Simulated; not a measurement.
Consider the following.

```
CELL_PARAMETERS angstrom
      3.76297     0.00000     0.00000
     -1.88148     3.25883     0.00000
      0.00000     0.00000    12.74740
ATOMIC_POSITIONS crystal
  Br 0.00000 0.00000 0.14265
  Mg 0.66667 0.33333 0.26119
  Br 0.33333 0.66667 0.37950
  Br 0.66667 0.33333 0.62050
  Mg 0.33333 0.66667 0.73881
  Br 0.00000 0.00000 0.85735
```

No spin polarisation.

Calculations: plane-wave PAW DFT at the PBEsol-D3(BJ) level (unnamed code 420 eV), no spin-orbit coupling. Γ-centred 10×10×3 mesh, Fermi–Dirac width 0.05 eV.

Predict the band gap and gap character.

The band gap is 4.42 eV and the gap character (in this cell's own zone, which can be folded) is indirect, K–Γ (86 % along) → Γ.

The cell is a hypothetical stacking of MgBr2 layers, with Br directly above Br across every second interlayer gap. It was relaxed with its symmetry held, and lies higher in energy than the stacking with one layer per cell. The direct gap at Γ is 4.43 eV, so the indirect character is marginal.
